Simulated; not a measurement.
# Nearest Ag–Ag distance (Å) in related cells

A. AgCl (rock salt, Fm-3m)
B. AgBr (rock salt, Fm-3m)

Plane-wave PAW calculations with the program, its default PAW set. Each column's cells are at rest at that level. The structures are the rest points that the relaxations reached, not proven lowest. Mean over the atoms of the rarer kind, with the range where they differ.

```
cell    PBE  r2SCAN (own geometry)
----  -----  ---------------------
A     3.968                  3.922
B     4.131                  4.091
```

With PBE the value of B exceeds that of A by 0.163 Å. With r2SCAN (own geometry) the value of B exceeds that of A by 0.169 Å.
